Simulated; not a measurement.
Start of a relaxation of Os (hexagonal close-packed start, 16-atom cell) (held in this type by symmetry, stable or not):

```
CELL_PARAMETERS angstrom
      0.00000    -4.75644    -4.32631
      0.00000     4.75644    -4.32631
      5.49226     0.00000     4.32631
ATOMIC_POSITIONS crystal
  Os 0.58333 0.41667 0.25000
  Os 0.20833 0.54167 0.00000
  Os 0.70833 0.04167 0.00000
  Os 0.33333 0.16667 0.75000
  Os 0.45833 0.79167 0.50000
  Os 0.95833 0.29167 0.50000
  Os 0.08333 0.91667 0.25000
  Os 0.83333 0.66667 0.75000
  Os 0.54167 0.20833 0.50000
  Os 0.16667 0.33333 0.25000
  Os 0.66667 0.83333 0.25000
  Os 0.29167 0.95833 0.00000
  Os 0.41667 0.58333 0.75000
  Os 0.91667 0.08333 0.75000
  Os 0.04167 0.70833 0.50000
  Os 0.79167 0.45833 0.00000
```

These are PBE (plane waves to 420 eV, PAW) values and carry that method's errors. Scalar-relativistic, without spin–orbit coupling. Its k-point mesh 6×6×6, Fermi–Dirac width 0.05 eV.

Held fixed: nothing of the cell; free forces relaxed under 0.03 eV/Å.

Task: What does it relax into, and how much energy is released?

Result: The energy falls by 0.032 eV, and the end has space group P6_3/mmc, which the start had and the run cannot lower.

```
CELL_PARAMETERS angstrom
      0.00000    -4.77114    -4.34536
      0.00000     4.77114    -4.34536
      5.50870     0.00000     4.34536
ATOMIC_POSITIONS crystal
  Os 0.58328 0.41672 0.25000
  Os 0.20828 0.54172 0.00000
  Os 0.70828 0.04172 0.00000
  Os 0.33328 0.16672 0.75000
  Os 0.45828 0.79172 0.50000
  Os 0.95828 0.29172 0.50000
  Os 0.08328 0.91672 0.25000
  Os 0.83328 0.66672 0.75000
  Os 0.54172 0.20828 0.50000
  Os 0.16672 0.33328 0.25000
  Os 0.66672 0.83328 0.25000
  Os 0.29172 0.95828 0.00000
  Os 0.41672 0.58328 0.75000
  Os 0.91672 0.08328 0.75000
  Os 0.04172 0.70828 0.50000
  Os 0.79172 0.45828 0.00000
```
